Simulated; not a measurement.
A self-consistent single point of a (001) slab of Sb (cut from a parent of space group no. 166; 6 atoms in the cell) with the unnamed code.

Method: PBEsol, PAW files made with PBE (plane waves; the unnamed code).

```
Sb
1.0
    4.33155     0.00000     0.00000
   -2.16578     3.75123     0.00000
    0.00000     0.00000    23.81241
Sb
6
Cartesian
  0.00000   0.00000   6.99999
  2.16578   1.25041  16.81242
  2.16578   1.25041  10.77552
  0.00000   2.50082   9.26150
  0.00000   2.50082  14.55091
  0.00000   0.00000  13.03701
```

Reference input (self-consistent single point, DFT, PBEsol, plane waves, PAW files made with PBE): basis.ecutwfc = 420 eV; kpoints.mp_grid.grid = 8 8 1; hamiltonian.xc = pbesol; hamiltonian.pseudopotentials = {kind: paw} (the program's default PAW files); scf.occupations.method = fermi_dirac; scf.occupations.width = 0.1 eV. This run's input differs from it in these lines:

Unnamed-code input:
```diff
@@ -16,3 +16,3 @@
   mp_grid:
-    grid: [8, 8, 1]
+    grid: [5, 5, 1]
 hamiltonian:
```

Output (repeated stretches shortened):

```
SCF iter   1: F=—  HF=-38445.961915 eV  |F-HF|=—  |Δ(HF+E_count)|=         —  Δρ=8.58e-3  dr2=4.34e-1  ethr=4.32e-4  ⟨swp⟩=1.0  Hψ=1464  notcnv=0
all-band conjugate gradients solve this SCF's bands
preconditioner: auto → LDOS
   [... lines left out ...]
SCF iter   5: F=—  HF=-38445.907047 eV  |F-HF|=—  |Δ(HF+E_count)|=   2.00e-5  Δρ=1.02e-4  dr2=8.61e-5  ethr=3.44e-7  ⟨swp⟩=2.0  Hψ=496  notcnv=0
SCF iter   6: F=—  HF=-38445.907110 eV  |F-HF|=—  |Δ(HF+E_count)|=   6.31e-5  Δρ=2.69e-5  dr2=3.69e-6  ethr=6.46e-8  ⟨swp⟩=2.0  Hψ=501  notcnv=0
SCF iter   7: F=—  HF=-38445.907113 eV  |F-HF|=—  |Δ(HF+E_count)|=   2.81e-6  Δρ=4.99e-6  dr2=1.78e-7  ethr=2.77e-9  ⟨swp⟩=3.0  Hψ=569  notcnv=0
SCF iter   8: F=-38445.907113 eV  HF=-38445.907113 eV  |F-HF|=1.68e-8  |Δ(HF+E_count)|=   1.92e-8  Δρ=1.84e-6  dr2=2.51e-8  ethr=7.50e-11  ⟨swp⟩=8.0  Hψ=1202  notcnv=0
SCF 1 converged in 8 iterations: F = -38445.907113 eV  dr2 = 2.51e-8
Free energy (F): -38445.907113 eV
Internal energy: -38445.733075 eV  (E = F + TS)
E sigma→0 (E₀):  -38445.820094 eV
Entropy (-TS):   -0.174037 eV (-29.006 meV/atom)
Fermi energy:    2.136313 eV
--- Forces (eV/Å), atoms counted from 1 ---
  atom   1  Sb     0.00000000     0.00000000     0.98343851
  atom   2  Sb    -0.00000000    -0.00000000    -0.98343851
  atom   3  Sb     0.00000000    -0.00000000     0.99219816
  atom   4  Sb    -0.00000000     0.00000000    -1.45135479
  atom   5  Sb     0.00000000    -0.00000000     1.45135479
  atom   6  Sb    -0.00000000     0.00000000    -0.99219816
--- Stress (GPa, compression-positive) ---
       -2.751770       0.000000      -0.000000
        0.000000      -2.751770       0.000000
       -0.000000       0.000000      -1.746142
  P = ⅓ Tr σ = -2.4166 GPa (-24.166 kbar)
  The stress holds the Pulay correction. Without it, at fixed plane waves, as pw.x and ABINIT print it: P = -2.4238 GPa
```

The run converged in 8 iterations. Against the reference run the free energy drops by 13.6 meV/atom and the largest force goes from 1.549 to 1.451 eV/Å.

The starting cell has typed, rounded lattice constants, without a prior relaxation at this level. The slab is cut from that crystal through its covalently bonded bilayers, so that each face ends in half a bilayer with broken bonds. The natural cleavage runs between bilayers instead. The faces are unrelaxed. Its lattice was rescaled by up to half a per cent. Spin-orbit coupling is off. Forces in this geometry exceed 1 eV/Å.
